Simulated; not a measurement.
Consider ZrC in the rock salt structure (space group Fm-3m, No. 225; a = 4.7088 Å; relaxed with 0.1 eV smearing). Axes: x, y, z lie along the cube axes.

All numbers come from PBE, scalar-relativistic without spin-orbit coupling.

Before the change:

* **Shortest interatomic distance**: 2.354 Å

It is then changed as follows: biaxial strain +0.50 %, plane normal [001], relaxed out of plane (Cartesian); in-plane vectors clamped, the third vector and the atoms free.

What does the calculation give for the in-plane stress, out-of-plane strain, shortest interatomic distance and energy relative to the base after the change?

The mean in-plane stress (compression positive) comes out as -2.5 GPa; the out-of-plane strain is -0.22 %; the shortest interatomic distance decreases by 0.005 Å (2.354 Å → 2.349 Å); the energy rises by 1.0 meV/atom.

No phonon test of stability was made. The final runs are not spin-polarised.
